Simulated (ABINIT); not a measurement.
# Several settings converged on NaF (Fm-3m, 2 atoms in the cell)

```xyz
2
Lattice="0.0000 2.3219 2.3219 2.3219 0.0000 2.3219 2.3219 2.3219 0.0000" Properties=species:S:1:pos:R:3 pbc="T T T"
Na     0.0000     0.0000     0.0000
F      2.3219     2.3219     2.3219
```

Base method: PBE, norm-conserving pseudopotentials (PseudoDojo nc-sr-05 PBE standard) (plane waves; ABINIT).

Base settings: pseudos = [Na.upf, F.upf]; ecut = 88 Ry; ixc = 11; occopt = 3; tsmear = 0.01 eV; ngkpt = 7 7 7; nshiftk = 1; shiftk = 0 0 0; potentials = PseudoDojo nc-sr-05 PBE standard; nband = 13.

Core times come from one kind of shared machine, to one figure; runs under 30 s give none.

**Zone-centre phonons against the cutoff**

In this ladder: occopt = 1; tsmear = default; nband = 8; tolvrs = default; prtwf = default; prtden = default; istwfk = *1; tolvrs1 = 1e-16; ndtset = 3.

The mesh stays at the base's, so the ladder's end is converged at best in this setting alone.

Frequencies are those of the unrelaxed cell, without the LO-TO term of polar crystals.

Only quantities that move along the ladder and can be compared are tabulated.

| ecut | highest zone-centre frequency (cm⁻¹) | largest Born charge (mean of the diagonal) (e) | core time / last (rough) |
|---|---|---|---|
| 44 Ry | 338.7 | 1.101 | 0.3 |
| 62 Ry | 274.7 | 1.019 | 0.2 |
| 88 Ry | 254.6 | 1.015 | 0.7 |
| 106 Ry | 250.8 | 1.015 | 1 |

Coarsest ecut that holds the largest Born charge (mean of the diagonal) within 0.01 e of the last step, with all finer ones: 62 Ry, at about 0.2 of the last step's time; the step before is off by 0.086 e.

Coarsest ecut that holds the highest zone-centre frequency within 10 cm⁻¹ of the last step, with all finer ones: 88 Ry; the step before is off by 24 cm⁻¹.

**Zone-centre phonons against the mesh**

In this ladder: occopt = 1; tsmear = default; nband = 8; tolvrs = default; prtwf = default; prtden = default; istwfk = *1; tolvrs1 = 1e-16; ndtset = 3.

Only quantities that move along the ladder and can be compared are tabulated.

```csv
ngkpt,largest Born charge (mean of the diagonal) (e),mean ε∞
3 3 3,1.036,1.895
5 5 5,1.016,1.869
8 8 8,1.015,1.871
9 9 9,1.015,1.871
```

Coarsest ngkpt that holds the largest Born charge (mean of the diagonal) within 0.01 e of the last step, with all finer ones: 5 5 5; the step before is off by 0.021 e.

Coarsest ngkpt that holds the mean ε∞ within 0.01 of the last step, with all finer ones: 5 5 5; the step before is off by 0.024.

**The force threshold of a relaxation**

On NaF (I4mm, 2 atoms in the cell): one atom moved by 0.15 angstrom.

In this ladder: ionmov = 3; ntime = 40.

The mesh stays at the base's, so the ladder's end is converged at best in this setting alone.

Only quantities that move along the ladder and can be compared are tabulated.

```tsv
tolmxf	free energy less the last step's (meV/atom)	largest force left (eV/Å)	relaxation steps
0.00389 Ha/bohr	1.14	0.1026	3
0.000972 Ha/bohr	0.00	0.0049	4
0.000389 Ha/bohr	0.00	0.0049	4
1.94e-05 Ha/bohr	0.00	0.0001	5
```

Coarsest tolmxf that holds the free energy within 0.1 meV/atom of the last step, with all finer ones: 0.000972 Ha/bohr; the step before is off by 1.1 meV/atom.

Coarsest tolmxf that holds the largest force left within 0.02 eV/Å of the last step, with all finer ones: 0.000972 Ha/bohr; the step before is off by 0.10 eV/Å.

On the base run: the starting cell has typed, rounded lattice constants, without a prior relaxation at this level. Its lattice was rescaled by up to half a per cent.
